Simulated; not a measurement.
The starting structures come from a database of crystals and need not be the phases stable at ambient conditions.

Tunnelling through a barrier is set by its complex band structure: the current falls as exp(−2κd) with the smallest κ.

Here is the system:

```yaml
crystal:
  lattice:
    - [5.68130, 0.00000, 0.00000]
    - [0.00000, 11.19883, 0.00000]
    - [2.81825, 0.00000, 2.95883]
  atoms:
    - { symbol: In, position: [0.93438, 0.12322, 0.10938] }
    - { symbol: In, position: [0.06562, 0.87678, 0.89062] }
    - { symbol: In, position: [0.56562, 0.62322, 0.89062] }
    - { symbol: In, position: [0.43438, 0.37678, 0.10938] }
    - { symbol: S, position: [0.00055, 0.65093, 0.00320] }
    - { symbol: S, position: [0.99945, 0.34907, 0.99680] }
    - { symbol: S, position: [0.49945, 0.15093, 0.99680] }
    - { symbol: S, position: [0.50055, 0.84907, 0.00320] }
```

Space group of this cell: P2_1/c. The cell is taken as given; by PBEsol its mean pressure is -3.6 GPa.

Transport runs along the normal of the first two printed cell vectors.

The gap is the functional's own, uncorrected, and κ follows it; spin-orbit coupling is left out. Mid-gap values are interpolated between the computed energies. The smallest κ is sought on a 6×4 mesh of in-plane wavevectors, so a finer mesh could find a somewhat smaller one.

Question: Estimate the band gap and the smallest decay constant κ at mid-gap that PBEsol returns for this system.

Answer: Gap 0.28 eV on a 8×4×10 mesh; κ = 0.106 1/Å, at (0.333, 0.000) of the in-plane reciprocal vectors. At the zone centre, at the nearest computed energy, the slowest state has κ = 0.13 1/Å.
